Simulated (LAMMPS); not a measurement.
Quenches with several potentials: a melt of V (bcc), cooled from 3270 K to 300 K at 3e+12 K/s, at zero pressure.

Models:
- EAM-type VFe_mm.eam.fs: classical MD, pair style eam/fs, file VFe_mm.eam.fs (LAMMPS)
- MEAM MoCoNiVFeAlCr_2nn.meam: classical MD, pair style meam, file MoCoNiVFeAlCr_2nn.meam (LAMMPS); Wang, J., Kwon, H., Kim, H.S. et al. A neural network model for high entropy alloy design. npj Comput Mater 9, 60 (2023).
- MEAM library.meam-V: classical MD, pair style meam, file library.meam (library.meam-V) (LAMMPS); Baskes, Phys Rev B, 46, 2727-2742 (1992)

```csv
potential,state,density,coordination number,most common V-V-V angle,energy above the crystal,rough cost (ms per atom and simulated ps)
EAM-type VFe_mm.eam.fs,crystallised,6.09 g/cm³ (one sample),14.0 (counted to 3.58 Å),"at the 3° bin centred on 55.5°, after smoothing over three bins (mean of all 96°)",0.022 eV/atom,0.3 to 1
MEAM MoCoNiVFeAlCr_2nn.meam,glass,5.93 g/cm³ (one sample),13.4 (counted to 3.58 Å),"at the 3° bin centred on 58.5°, after smoothing over three bins (mean of all 96°)",0.055 eV/atom,10 to 30
MEAM library.meam-V,glass,5.40 g/cm³ (one sample),8.3 (counted to 3.10 Å),"at the 3° bin centred on 58.5°, after smoothing over three bins (mean of all 99°)",0.049 eV/atom,1 to 3
```

Costs are rough: whole-run CPU time with set-up and analysis, from shared machines, in bands a factor of about three wide.

Caution (row EAM-type VFe_mm.eam.fs): the cell keeps the atom count and shape of the starting crystal, which eases freezing.

Caution: the potential MEAM library.meam-V is a first-neighbour MEAM set with a 4 Å cutoff, used here without a parameter file and away from the static properties it was fitted to.
